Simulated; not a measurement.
# Y on the 1x1 (0001) surface of hexagonal WC (cut with top plane W), one in a 2x2 cell, started at the site 'over C at depth 1.4 Å'

Host crystal: hexagonal WC, a metal or without a clear band gap (PBE).

Method: PBE (plane waves to 420 eV, PAW).

Slab: 29 atoms, 8.4 Å thick at the start under the adsorbate (thin: gaps and levels are the slab's own); k 6x6x1, smearing 0.1 eV, dipole-corrected; 12 atoms held, the rest relaxed; held to the start's symmetry, so lower structures may exist; no spin, no spin-orbit, no U, no dispersion correction. At the end it is bonded to 3 W. In PBE this state lies 0.14 eV over the lowest of the starts that converged ('bridge W-W (span 2.9 Å)').

| Quantity | Result |
|---|---|
| adsorption energy against an atom of hcp Y | 0.24 eV |
| work function of the top face | 2.17 eV |
| change of the work function | -2.72 eV |
| change of the step from the bottom to the top vacuum level, against the clean slab | -2.73 eV |
| energy released by relaxation | 1.29 eV |
| height of the binding atom over the mean of the host atoms within 0.3 Å of the top one | 2.401 Å |
| nearest host atoms of the binding atom | W at 2.95 Å, W at 2.95 Å, W at 2.95 Å |
| largest move of a host atom | 0.03 Å |
| cost | very roughly 8 core-minutes |

A negative adsorption energy means that the adsorbate is more stable on the surface than in its reference.
